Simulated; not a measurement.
# zinc-blende InP: the defect H interstitial

All values below come from PBE, PAW (plane waves to 420 eV). A supercell of 64 sites (2×2×2 repeats of a cell of 8 atoms) was used; the energies come from a 2×2×2 shifted sampling of its zone. Site at the start: void with 4In nearest. Charged cells carry a point-charge image correction with potential alignment at far atoms. Dielectric constants: PBE linear response of the host. Host gap at this level: 0.44 eV. A cell of this size leaves errors of a few tenths of an eV. Levels are measured in PBE's own, too narrow, gap. Spin–orbit coupling is left out, which matters for these heavy elements. Each state is the lowest found from its start.

In at least one state atoms left their starting sites on relaxation (a large move, or an atom on the emptied site), so the name describes the start.

The name describes the start; the neighbours show where the atoms ended.

Charges with a result: +1, 0, −1. Others weren't obtained, and one of them could lie lower, also by skipping a charge.

```json
[
 {"charge": "+1", "moment (μB)": "not spin-polarised", "largest move off a lattice site (Å)": "0.62", "neighbours of the last H atom of the defect at the end (Å)": "P 1.44, In 2.17, In 3.21, In 3.21, In 3.21", "image correction with alignment (eV)": "0.12"},
 {"charge": "0†", "moment (μB)": "quenched", "largest move off a lattice site (Å)": "0.68", "neighbours of the last H atom of the defect at the end (Å)": "P 1.44, In 2.21, In 3.21, In 3.22, In 3.22", "image correction with alignment (eV)": "0.00"},
 {"charge": "−1†", "moment (μB)": "not spin-polarised", "largest move off a lattice site (Å)": "1.34", "neighbours of the last H atom of the defect at the end (Å)": "P 1.43, In 2.74, In 3.25, In 3.25, In 3.25", "image correction with alignment (eV)": "0.07"}
]
```

† Not settled in this cell, so no level is given: charge 0: a level filled in part, carriers not clearly localised, level within 0.1 eV of a band edge or past it; charge −1: carriers not clearly localised, level within 0.1 eV of a band edge or past it.

Starting moments that weren't kept: charge 0 began with 1 μB and ended with 0.0.

No other site or start that was run ended lower by more than 0.1 eV.

Flagged in the runs: a strain field that reaches the edge of the cell.
